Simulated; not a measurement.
Cost against accuracy: vacuum between outermost atoms (Å) for a (111) slab of Na (cut from a parent of space group no. 229; 10 atoms in the cell)

Cell: a = 5.9511 Å, b = 5.9511 Å, c = 22.9328 Å, α = 90.00°, β = 90.00°, γ = 60.00°.

Method of the run: PBE, PAW files (plane waves).

Base settings: kpoints.mp_grid.grid = 3 3 1; hamiltonian.xc = pbe; hamiltonian.pseudopotentials = {kind: paw} (the program's default PAW files); scf.occupations.method = fermi_dirac; scf.occupations.width = 0.01 Ry.

Misses are taken against the tightest run, 28.0, which need not be fully converged itself. The energy is the free energy per atom.

The count of work is k-points × plane waves × bands × iterations; it is no time, and leaves out set-up, grids and terms that scale otherwise. 

The starting cell comes from a database of computed structures (which also holds hypothetical and non-ambient phases and stackings), without a prior relaxation at this level. The slab is cut from that crystal, and its faces are unrelaxed. Its atoms were displaced at random. Without a gap this mesh is coarse (it stands for a supercell whose shortest in-plane vector is 18 Å).

The runs (vacuum between outermost atoms (Å)): 3.0 | 4.0 | 5.0 | 6.0 | 8.0 | 10.0 | 12.0 | 15.0 | 18.0 | 22.0 | 28.0.

Task: Which is the coarsest setting among those run that, with all tighter ones, holds the energy within 5 meV/atom of the reference, and what does it save?

Result: 5.0, off by 0.70 meV/atom; it needs 0.40 of the reference's count of work.

Task: Which is the coarsest setting among those run that, with all tighter ones, holds the energy within 0.5 meV/atom of the reference, and what does it save?

Result: 10.0, off by 0.24 meV/atom; its saving against the reference is no more than about a factor of 2 in the count of work.

Task: What does the step from 3.0 to 15.0 buy?

Result: It takes the miss in the energy from 15 to 0.00 meV/atom, for 2.4 times the count of work.

| vacuum between outermost atoms (Å) | energy less reference (meV/atom) | largest difference in the force on any atom (eV/Å) | count of work / reference |
|---|---|---|---|
| 3.0 | -14.98 | 0.307 | 0.27 |
| 4.0 | -10.49 | 0.052 | 0.33 |
| 5.0 | -0.70 | 0.025 | 0.40 |
| 6.0 | 2.16 | 0.014 | 0.43 |
| 8.0 | 0.97 | 0.009 | 0.48 |
| 10.0 | 0.24 | 0.002 | 0.54 |
| 12.0 | 0.05 | 0.000 | 0.59 |
| 15.0 | 0.00 | 0.000 | 0.67 |
| 18.0 | 0.00 | 0.000 | 0.74 |
| 22.0 | 0.00 | 0.000 | 0.84 |
| 28.0 | 0.00 | 0.000 | 1.0 |

Left out of this page: 1 run of the series outside the window shown, repeating another row's setting, or not comparable.

Keys are those of the program.
